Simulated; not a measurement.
Band offsets of ZnSe less AlP at a (110) junction, both in the zinc blende type on the lattice of AlP, plain interfaces, from a 7/7 superlattice relaxed at PBE. Every level ran on that geometry; hybrids on coarser meshes.

Values marked by level come from PBE (plane waves to 420 eV, PAW); HSE06 (plane waves to 420 eV, PAW); HSE06 with spin-orbit coupling (plane waves to 420 eV, PAW). Geometries and values that name no level are of the first. Values not marked SOC have no spin–orbit coupling; PBE gaps are too small against experiment. Its k-point mesh 6×5×1, Fermi–Dirac width 0.01 eV. HSE06 ran on meshes of its own (5×4×5, 4×3×1, 4×3×4); its edges and gaps are taken over the mesh and over extra points off it, mostly where PBE has its edges.

| level | valence offset (eV) | conduction offset (eV) | alignment |
|---|---|---|---|
| PBE | +0.22 | -0.30 | – |
| HSE06 edges, PBE line-up | ? | ? | – |
| HSE06 | ? | ? | – |
| HSE06+SOC | ? | ? | – |

Problem. What belongs in the gaps?

Solution. 
- HSE06 edges, PBE line-up, valence offset (eV): +0.06
- HSE06 edges, PBE line-up, conduction offset (eV): -0.03
- HSE06, valence offset (eV): +0.09
- HSE06, conduction offset (eV): -0.01
- HSE06+SOC, valence offset (eV): +0.16
- HSE06+SOC, conduction offset (eV): 0.00

Against the last row, PBE's valence offset differs by +0.06 eV and its conduction offset by -0.30 eV (PBE less that row).
